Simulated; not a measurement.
Cell and atoms of liquid or glassy (it is in mid-quench) Si32O32: The frame is taken from the quench, at a set temperature of 1440 K (mean kinetic temperature of the ramp that ends there 1750 K), run with the CHGNet potential and a short-range wall. O atoms were pushed apart under 1.9 Å during the dynamics, to hinder bonds among them. The volume is set by the preparation, not predicted. It is a model cell: composition and starting density were chosen by hand, and all elements were melted together. Formal charges leave 64 electrons over. Levels lie close to the Fermi energy in this frame, and no moments were tried. The stretch lasted under a few ps.

```
OSi
1.0
   10.26614     0.00000     0.00000
    0.00000    10.26614     0.00000
    0.00000     0.00000    10.26614
Si O
32 32
Cartesian
  4.09495   5.66392   7.42293
  6.33965   6.09788   4.33081
  6.28090   0.99935   1.66735
  0.81431   4.77873  10.16690
  4.73698   8.13703   2.81851
  7.05662   5.38867   7.23073
  3.43837   0.97140   6.12021
  9.03164   3.03383   4.99734
  2.09709   8.16110   9.10027
  7.85198   2.15981  10.11804
  9.63522   5.08814   7.23372
  1.24502   2.42599  10.25333
  6.61954   0.71053   5.69950
  6.18490   8.16679   9.81028
  9.65253   7.59874   7.34479
  0.42524   3.18718   2.24549
  8.79380   0.68453   7.31364
  8.80769   5.01790  10.08713
  3.55563   8.11861   6.32072
  6.84121   8.68627   6.22090
  7.97456   8.71617   8.45306
  3.67445   2.87764   7.73057
  5.26662   0.77921   9.17500
  6.00403   2.90682   4.13475
  2.02296   5.56057   1.61742
  1.21971   0.64797   8.15097
  4.66320   5.67922   0.23859
  1.61482   8.55443   2.82242
  9.41631   9.09709   5.58331
  0.19426   0.97304   1.81022
  9.57845   7.22375   1.45223
  8.19972   8.05538   2.66581
  9.04301   4.38018   5.79156
  9.63865   3.14377   3.58562
  6.37947   1.24073  10.20892
  7.31528   2.46672   4.94985
  3.44563   9.65216   6.38725
  0.55999   0.95246  10.23640
  4.12514   2.01067   9.25585
  3.09320   4.61377   8.15164
  7.13292   1.26937   7.05082
  6.07879   2.23811   2.64917
  3.60578   5.95819   1.81146
  7.92293   3.70231   0.50046
  5.66359   4.50042   4.18504
  7.39762   6.45838   3.05355
  1.12061   6.94332   1.76145
  1.50761   4.29099   2.66410
  7.99720   1.31109   1.45394
  0.59960   7.41701   8.59701
  3.18680   8.96408   2.47929
  8.22932   6.29576   0.61501
  9.39163   1.77487   6.05577
  5.70475   5.58416   8.21971
  4.93963   7.35937   0.44793
  3.52073   7.54077   7.96125
  2.09026   9.67077   8.49672
  1.83443   2.39154   8.77504
  8.69034   8.54930   4.15749
  8.54082   4.90053   8.49837
  4.77350   6.99133   4.07641
  5.25457   9.48183  10.18424
  5.05037   1.54791   5.07382
  0.64347   9.73871   2.34610
```

Method: PBE, scalar-relativistic without spin-orbit coupling (plane waves to 420 eV, PAW). Sampling: the zone centre alone; Fermi-Dirac width 0.1 eV; no spin polarisation. One k-point is coarse where levels lie close to the Fermi energy, as here: forces can move by some tenths of an eV/Å on a denser mesh.

Question: What static pressure (without the ions' kinetic part) does the frame have on this sampling and cutoff?

Answer: 2.56 GPa

Question: Which atoms bear the largest forces, and how large is the r.m.s. force component?

Answer: Si32 (6.40 eV/Å along [-0.80, 0.13, 0.59]), Si31 (5.88 eV/Å along [0.42, -0.45, -0.79]), Si8 (5.47 eV/Å along [-0.29, -0.74, 0.61]), Si19 (5.04 eV/Å along [0.14, -0.98, -0.14]), Si23 (5.02 eV/Å along [-0.60, -0.54, -0.58]), O58 (4.24 eV/Å along [0.15, -0.44, -0.88]), Si26 (4.06 eV/Å along [-0.57, 0.78, -0.26]), Si12 (3.70 eV/Å along [0.27, 0.77, 0.58]). The r.m.s. component is 1.61 eV/Å.
